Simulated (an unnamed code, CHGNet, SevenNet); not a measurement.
## PbF4 (I4/mmm, No. 139): properties by level of theory

```json
[
 {"level (code)": "CHGNet 0.3.0", "lattice constant a (Å)": "…", "c axis length (Å)": "…"},
 {"level (code)": "SevenNet-0", "lattice constant a (Å)": "4.372", "c axis length (Å)": "8.558"},
 {"level (code)": "SevenNet-l3i5", "lattice constant a (Å)": "4.374", "c axis length (Å)": "8.714"},
 {"level (code)": "PBE (unnamed code)", "lattice constant a (Å)": "4.379", "c axis length (Å)": "…"},
 {"level (code)": "PBEsol (unnamed code)", "lattice constant a (Å)": "4.317", "c axis length (Å)": "8.336"}
]
```

### Question
Complete the blanks.

### Answer

- CHGNet 0.3.0, lattice constant a (Å): 4.368
- CHGNet 0.3.0, c axis length (Å): 8.299
- PBE (unnamed code), c axis length (Å): 8.938

Caveats: the cell is over a tenth larger than the published one: the level's own overestimate first of all, though another phase or state, or a fault of the published cell, is possible (PBE). The unnamed code's density-functional and Hartree–Fock values are scalar-relativistic unless marked +SOC, with PAW data made under PBE.

Computed values are for the static lattice.
